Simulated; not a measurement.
Energy of hypothetical CsCl-type BAs (space group No. 221) less that of zinc-blende BAs, by level of theory

No measured value is used here.

| level (code) | value (meV/atom) |
|---|---|
| PBE | ? |
| PBEsol | 1483 |
| PBE-D3(BJ) | 1515 |
| r²SCAN | 1803 |

Question: Complete the blanks.

Answer: 
- PBE, value (meV/atom): 1544

Each level is taken at its own relaxed cell. The program's density-functional and Hartree–Fock values are scalar-relativistic unless marked +SOC, with PAW data made under PBE.
